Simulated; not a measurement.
The starting structures come from a database of crystals and need not be the phases stable at ambient conditions.

 Where the default PAW files enter, the runs use the earlier of the program's two default sets.

Crystal: CuI (P6_3mc, wurtzite, not sure to be the ambient phase, 4 atoms a cell, 27.2 Å³ an atom); both levels run on this one cell.

Complex bands along the normal of (001) by the program (plane waves, PAW, no spin-orbit coupling). r2SCAN gives a gap of 1.73 eV and a slowest mid-gap decay of 0.142 1/Å.

Task: What does PBE give on the same cell, and what does that do to the current through 2 nm?

Result: Gap 1.22 eV, κ = 0.111 1/Å. The mid-gap transmission through 2 nm changes by exp(2 × 20 × (0.142 − 0.111)) = a factor of 3.5 against r2SCAN.

The program is a quantum-chemistry and plane-wave code.
